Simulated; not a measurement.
One thermal frame of NiSi2 (fluorite type), cell Si64Ni32, begun in the crystal structure [in the run: it stayed crystalline; mean temperature 948 K (target 950 K); density 4.52 g/cm³, volume +7 % from the start crystal's], 950 K, computed (plane waves, PAW) at several levels on the same positions and k-sampling (one point, (1/4, 1/4, 1/4)); no spin polarisation or spin-orbit coupling.

The frame comes from MD with PBE. The base level is PBE (cutoff 420 eV), whose static pressure on this k-sampling is -0.9 GPa. On the run's last frame a denser k-mesh moved the forces by 0.050 eV/Å rms, the static pressure by -0.41 GPa and the free energy by -4 meV/atom, which is about how far such values are converged. That check is the base level's. Differences between levels on one k-sampling err less than the absolute values. Cutoffs of the other levels: 500 eV for r2SCAN, the files' default (420 eV for most) otherwise. Volume per atom 14.06 Å³.

```tsv
level	static pressure less the base's (GPa)	rms force change from the base (eV/Å)	cost
PBE	0	0	(base)
r2SCAN	(withheld)	0.05	(not compared)
```

Q: Fill in the missing entries.

A: 
- r2SCAN, static pressure less the base's (GPa): -4.6

The program is an electronic-structure code.
